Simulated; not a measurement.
# TeO2, pressure series

The parent structure is TeO₂ (space group P2_12_12_1, No. 19).

```xyz
12
Lattice="4.2927 0.0000 0.0000 0.0000 4.9416 0.0000 0.0000 0.0000 8.5636" Properties=species:S:1:pos:R:3 pbc="T T T"
Te     3.7023     0.1394     0.8700
Te     2.7368     4.8022     5.1518
Te     1.5560     2.3314     7.6937
Te     0.5904     2.6101     3.4119
O      1.1946     0.6942     0.3431
O      0.9518     4.2473     4.6249
O      3.3410     1.7766     8.2205
O      3.0981     3.1650     3.9387
O      2.9225     3.8103     6.7264
O      3.5167     1.1313     2.4446
O      0.7761     3.6021     1.8372
O      1.3703     1.3395     6.1190
```

Cell and atoms are relaxed at each pressure.

Computed with PBEsol, PAW, 420 eV (scalar-relativistic without spin-orbit coupling).

```tsv
change	gap character	electron mass	volume per atom	smallest direct gap
base	indirect, Γ–X (50 % along) → k = (1/3, 1/3, 0) in the run's primitive reciprocal basis	0.40 mₑ along a, 0.84 mₑ along b, 0.92 mₑ along c (off the special points)	15.14 Å³	3.10 eV
pressure −2 GPa	indirect, Γ → k = (1/3, 1/3, 0) in the run's primitive reciprocal basis	0.48 mₑ along a, 0.98 mₑ along b, 1.3 mₑ along c (off the special points)	17.86 Å³	3.20 eV
pressure −1 GPa	–	0.43 mₑ along a, 0.86 mₑ along b, 1.0 mₑ along c (off the special points)	15.90 Å³	3.13 eV
pressure 0.3 GPa	indirect, Γ–X (50 % along) → k = (1/3, 1/3, 0) in the run's primitive reciprocal basis	0.40 mₑ along a, 0.84 mₑ along b, 0.91 mₑ along c (off the special points)	14.96 Å³	3.10 eV
pressure 0.7 GPa	indirect, Γ–X (50 % along) → k = (1/3, 1/3, 0) in the run's primitive reciprocal basis	0.39 mₑ along a, 0.84 mₑ along b, 0.90 mₑ along c (off the special points)	14.74 Å³	3.08 eV
```

Spin-orbit coupling, missing from the scalar runs, can matter with Te. Load acts through the strain it causes; cell and atoms are relaxed under it. Effective masses come from finite differences of ±0.01 Å⁻¹. Whether these cells are dynamically stable was not tested.
